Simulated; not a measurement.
```yaml
crystal:
  lattice:
    - [3.00776, 0.00000, 0.00000]
    - [0.00000, 3.00776, 0.00000]
    - [0.00000, 0.00000, 30.12073]
  atoms:
    - { symbol: Mg, position: [0.00000, 0.00000, 0.00231] }
    - { symbol: O, position: [0.50000, 0.50000, 0.00256] }
    - { symbol: Mg, position: [0.50000, 0.50000, 0.07317] }
    - { symbol: O, position: [0.00000, 0.00000, 0.07313] }
    - { symbol: Mg, position: [0.00000, 0.00000, 0.14375] }
    - { symbol: O, position: [0.50000, 0.50000, 0.14375] }
    - { symbol: Mg, position: [0.50000, 0.50000, 0.21435] }
    - { symbol: O, position: [0.00000, 0.00000, 0.21435] }
    - { symbol: Mg, position: [0.00000, 0.00000, 0.28495] }
    - { symbol: O, position: [0.50000, 0.50000, 0.28495] }
    - { symbol: Mg, position: [0.50000, 0.50000, 0.35555] }
    - { symbol: O, position: [0.00000, 0.00000, 0.35555] }
    - { symbol: Mg, position: [0.00000, 0.00000, 0.42615] }
    - { symbol: O, position: [0.50000, 0.50000, 0.42615] }
    - { symbol: Mg, position: [0.50000, 0.50000, 0.49675] }
    - { symbol: O, position: [0.00000, 0.00000, 0.49675] }
    - { symbol: Mg, position: [0.00000, 0.00000, 0.56735] }
    - { symbol: O, position: [0.50000, 0.50000, 0.56735] }
    - { symbol: Mg, position: [0.50000, 0.50000, 0.63794] }
    - { symbol: O, position: [0.00000, 0.00000, 0.63794] }
    - { symbol: Mg, position: [0.00000, 0.00000, 0.70852] }
    - { symbol: O, position: [0.50000, 0.50000, 0.70856] }
    - { symbol: Mg, position: [0.50000, 0.50000, 0.77938] }
    - { symbol: O, position: [0.00000, 0.00000, 0.77913] }
    - { symbol: Ti, position: [0.00000, 0.00000, 0.85494] }
    - { symbol: C, position: [0.50000, 0.50000, 0.85499] }
    - { symbol: Ti, position: [0.50000, 0.50000, 0.92676] }
    - { symbol: C, position: [0.00000, 0.00000, 0.92671] }
```

Level of theory: PBE (plane waves to 420 eV, PAW). Spin–orbit coupling is left out; the runs are not spin-polarised. Its k-point mesh 12×12×2, Fermi–Dirac width 0.05 eV.

Question: This cell holds two materials in layers. Name them, and say how far the bulk of the thinner one is strained, in plane and along the normal, when it is held on this in-plane lattice.

Answer: A (001) superlattice of 12 layers of MgO and 2 of TiC (both in the rock salt type), in-plane lattice that of MgO; the cell holds Mg12O12Ti2C2.
strain of bulk TiC held on this lattice, in plane and along the normal: -1.83 %, then +0.88 %
